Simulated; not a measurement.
A zone-centre phonon calculation of LaAs (Fm-3m, 2 atoms in the cell) with the program.

Method: LDA (PW92), default PAW files made with PBE (plane waves).

```yaml
crystal:
  lattice:
    - [0.00000, 3.11458, 3.11458]
    - [3.11458, 0.00000, 3.11458]
    - [3.11458, 3.11458, 0.00000]
  atoms:
    - { symbol: La, position: [0.00000, 0.00000, 0.00000] }
    - { symbol: As, position: [0.50000, 0.50000, 0.50000] }
```

Reference input (self-consistent single point, DFT, LDA (PW92), plane waves, default PAW files made with PBE): basis.ecutwfc = 420 eV; kpoints.mp_grid.grid = 9 9 9; hamiltonian.xc = lda; hamiltonian.pseudopotentials = {kind: paw} (the program's default PAW files); scf.occupations.method = gaussian; scf.occupations.width = 0.1 eV. This run's input differs from it in these lines:

Input:
```diff
@@ -13,3 +13,3 @@
   mp_grid:
-    grid: [9, 9, 9]
+    grid: [12, 12, 12]
 hamiltonian:
@@ -22,6 +22,5 @@
     width: 0.1
-output:
-  forces: true
-  eigenvalues: true
-  stress: true
+phonons:
+  method: dfpt
+  qmesh: [1, 1, 1]
```

Output (repeated stretches shortened):

```
SCF iter   1: F=—  HF=-10852.819227 eV  |F-HF|=—  |Δ(HF+E_count)|=         —  Δρ=4.20e-3  dr2=5.20e-3  ethr=1.77e-3  ⟨swp⟩=4.0  Hψ=11120  notcnv=0
all-band conjugate gradients solve this SCF's bands
preconditioner: auto → Kerker (q_TF=auto, 2.371 Å⁻¹)
SCF iter   2: F=—  HF=-10852.816899 eV  |F-HF|=—  |Δ(HF+E_count)|=   2.33e-3  Δρ=2.24e-3  dr2=1.51e-3  ethr=2.00e-5  ⟨swp⟩=2.0  Hψ=6031  notcnv=0
   [... lines left out ...]
SCF iter   7: F=—  HF=-10852.816623 eV  |F-HF|=—  |Δ(HF+E_count)|=   1.29e-8  Δρ=1.70e-6  dr2=2.15e-9  ethr=1.52e-10  ⟨swp⟩=2.0  Hψ=4894  notcnv=0
SCF iter   8: F=—  HF=-10852.816623 eV  |F-HF|=—  |Δ(HF+E_count)|=   1.99e-9  Δρ=6.64e-7  dr2=4.08e-10  ethr=8.26e-12  ⟨swp⟩=2.0  Hψ=4891  notcnv=0
SCF iter   9: F=—  HF=-10852.816623 eV  |F-HF|=—  |Δ(HF+E_count)|=  1.09e-10  Δρ=2.00e-7  dr2=3.10e-11  ethr=1.57e-12  ⟨swp⟩=2.0  Hψ=3168  notcnv=0
SCF iter  10: F=-10852.816623 eV  HF=-10852.816623 eV  |F-HF|=1.82e-12  |Δ(HF+E_count)|=  1.82e-12  Δρ=2.95e-8  dr2=4.08e-13  ethr=1.00e-12  ⟨swp⟩=5.8  Hψ=12359  notcnv=0
SCF 1 converged in 10 iterations: F = -10852.816623 eV  dr2 = 4.08e-13
DFPT response loops at Γ: preconditioner auto → Kerker (q_TF=auto, 2.371 Å⁻¹) (partly filled bands, converged f_vac=0.000) …
Free energy (F): -10852.816623 eV
Internal energy: -10852.815887 eV  (E = F + TS)
E sigma→0 (E₀):  -10852.816255 eV
Entropy (-TS):   -0.000736 eV (-0.368 meV/atom)
Fermi energy:    9.226964 eV
--- Phonons (Γ-DFPT): 2 representative perturbations + reference, on 163 of 1728 k-points (Σ response iterations 6) ---
   [... lines left out ...]
  largest difference from the sums on the solved wave vectors: F 7.05e-1 eV, S 9.64e-4 and C_V 2.58e-4 eV/K
  zero-point energy: 0.027157 eV/cell   skipped modes (ω ≤ 0): 3   left out of the sums: 1.02e-4 of the cell's modes …
```

The run converged in 10 iterations. 

Summary of the result:
| Property | Result |
|---|---|
| Free energy E − TS (on the zero of these files) | -10852.8166 eV |
| Fermi level (on the code's own zero) | 9.23 eV |
| Zone-centre frequencies (cm⁻¹; negative means imaginary) | 0, 0, 0, 107, 107, 107 |

The starting cell comes from a database of computed structures (which also holds hypothetical and non-ambient phases and stackings), without a prior relaxation at this level. Its lattice was rescaled by up to half a per cent. At this level the cell is stretched (pressure about -5.1 GPa in the reference run), and the optical frequency belongs to that volume.

The zero-point energy in the log is no usable value for the crystal: it is interpolated from force constants of a 1×1×1 supercell, since only the zone centre was solved. A denser phonon q-mesh is needed for it.

Cost on one core of a shared machine: roughly 50 s.
